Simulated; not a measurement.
## PBE against r2SCAN: Al2Cu, biaxial strain −1.52 %, plane normal [001], relaxed out of plane

Consider Al2Cu (space group I4/mcm, No. 140; a = 6.0594 Å, c = 4.8739 Å). Axes: x, y, z lie along a, b, c of the conventional cell.

(Cell as relaxed with PBE.)

Levels (PAW, earlier PAW set): PBE (420 eV, scalar-relativistic without spin-orbit coupling); r2SCAN (500 eV, no spin-orbit coupling).

Each level relaxes its own structure.

```json
[
 {"base": "volume per atom", "PBE": "14.91 Å³", "r2SCAN": "14.40 Å³"},
 {"base": "lattice parameter a", "PBE": "11.451 bohr", "r2SCAN": "11.350 bohr"},
 {"base": "band gap", "PBE": "zero", "r2SCAN": "zero"}
]
```

Perturbation: biaxial strain −1.52 %, plane normal [001], relaxed out of plane (Cartesian); in-plane vectors clamped, the third vector and the atoms free.

```json
[
 {"quantity": "energy relative to the base (free energy F)", "PBE": "+4.4 meV/atom", "r2SCAN": "[?]"},
 {"quantity": "volume per atom", "PBE": "14.64 Å³", "r2SCAN": "[?]"},
 {"quantity": "pressure (mean of the normal stresses, compression positive)", "PBE": "2.1 GPa", "r2SCAN": "[?]"},
 {"quantity": "band gap", "PBE": "zero", "r2SCAN": "[?]"}
]
```

Question: What does r2SCAN give?

Answer: 
- energy relative to the base (free energy F), r2SCAN: +4.7 meV/atom
- volume per atom, r2SCAN: 14.18 Å³
- pressure (mean of the normal stresses, compression positive), r2SCAN: 1.9 GPa
- band gap, r2SCAN: zero

PBE's energy relative to the base lies 0.4 meV/atom below r2SCAN's; PBE's volume per atom lies 0.453 Å³ above r2SCAN's (3.2 %); the two agree on the band gap. Neither level is exact; r2SCAN is the comparison here, not a measurement.

The strained r2SCAN case was relaxed in a doubled cell and then solved in the primitive one, where a stress of −0.5 GPa (tension) remains along the normal; PBE's is near zero. The small differences between the levels in pressure and strain energy are therefore not resolved. Without a gap, meshes like the base's 12×12×12 leave anisotropic stresses uncertain by several tenths of a GPa, and small strain energies with them. No phonon test of stability was made. The final runs are not spin-polarised.
